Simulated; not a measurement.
An input (PBE-D3(BJ)/PAW, no spin-orbit coupling):

Input:
```yaml
crystal:
  lattice:
    - [3.6397202821, 0, 0]
    - [-1.819860141, 3.1520902269, 0]
    - [0, 0, 11.5880741514]
  atoms:
    - { symbol: S, position: [0, 0, 0.9981108424] }
    - { symbol: Zr, position: [0.3333333333, 0.6666666667, 0.8722658419] }
    - { symbol: S, position: [0.6666666667, 0.3333333333, 0.7466169318] }
    - { symbol: S, position: [0, 0, 0.4981108424] }
    - { symbol: Zr, position: [0.6666666667, 0.3333333333, 0.3722658419] }
    - { symbol: S, position: [0.3333333333, 0.6666666667, 0.2466169318] }
basis: { ecutwfc: 420, ecutrho_ratio: 4, xc_grid: 2, fft_grid_basis: typed }
kpoints: { mp_grid: { grid: [10, 10, 3] } }
hamiltonian:
  xc: pbe
  dispersion: d3bj
  pseudopotentials: { kind: paw }
scf: { occupations: { method: fermi_dirac, width: 0.05 }, convergence: { dr2_threshold: 0.0000000006 } }
output: { forces: true, stress: true }
checkpoint: { write: state.ck, write_every: 1000 }
```

Question: Which symmetry and how many k-points will the program report, and about how many plane waves at Γ?

Answer: Space group P63mc (ITA 186) with 12 operations, k-points 28 of 300, and 2559 plane waves at Γ.

Stability against distortions was not tested. The cell was made from ZrS2 in the CdI2 type structure (space group P-3m1, No. 164; layered, stacked along the Cartesian z axis) by this change: the layers are restacked (two layers a cell, second turned by 180° and shifted by a/√3 one way, start P6_3mc; a/√3 is a third of the long diagonal of a hexagonal layer's cell, and shifts in brackets are in units of the in-plane vectors) and relaxed.
